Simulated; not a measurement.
Data:

```
SrO
1.0
    0.03935     2.59477     2.60101
    2.67114    -0.00481     2.64517
    2.61413     2.58192     0.05221
O Sr
1 1
Direct
  0.00000   0.00000   0.00000
  0.50000   0.50000   0.50000
```

No spin polarisation.

All numbers come from plane-wave PAW DFT at the PBE level (unnamed code 420 eV), no SOC. Γ-centred 11×11×11 mesh, Fermi–Dirac width 0.05 eV.

Task: What smallest direct gap does the calculation give?

Result: 3.36 eV.

Task: What stress (xx, yy, zz, yz, xz, xy; compression positive) does the calculation give?

Result: (-1.32, -0.09, -0.28, -0.14, -1.98, 0.35) GPa.

The cells carry an imposed strain or load. No phonon test of stability was made. The cell was made from SrO in the rock salt structure (space group Fm-3m, No. 225) by this change: strain tensor (xx, yy, zz, yz, xz, xy) = (+0.98, −0.26, −0.02, +0.16, +1.86, −0.34) %.
